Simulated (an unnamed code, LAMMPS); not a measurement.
## Σ67 (776) [1-10] symmetric tilt, annealed from start 2, in Si (diamond structure)

Cell 44.77 × 15.47 × 25.89 Å, Si880, 880 atoms. Prepared with modified Tersoff potential of Kumagai et al. (Si.tersoff.mod) run with LAMMPS: 40 ps at 1250 K, cooling over 40 ps and minimisation with the cell free along the normal, at the potential's lattice parameter; then scaled to the PBE one. 

All values below come from PBE, support functions at accuracy medium on the grid of 420 eV (PAW; the unnamed code).

Basis: localised support functions (accuracy medium) on a full density matrix. k-points: zone centre alone; occupations: Fermi-Dirac, 0.020 eV; spin polarisation not allowed. No spin-orbit coupling.

The relaxation was stopped after a set number of steps, with force components up to 0.253 eV/Å left.

energy over the perfect crystal(s), per atom: 45 meV/atom
boundary energy (mean of two; the reference samples k-space alike but not identically): 0.46 J/m²
Kohn-Sham gap of the cell on its k-mesh: 0.40 eV
weight of the highest filled level on the atoms near the boundaries: 0.51
weight of the lowest empty level on the atoms near the boundaries: 0.55
coordination (neighbours within 2.816 Å): 0.1 % 3-fold, 99.3 % 4-fold, 0.6 % 5-fold
Si-Si bonds, mean ± spread: 2.368 ± 0.038 Å
bond angles, mean ± spread: 109.3° ± 5.1°
pressure: 0.60 GPa
cost of the final run: about 110 core-minutes (a rough figure), 14 SCF iterations, 18 GiB
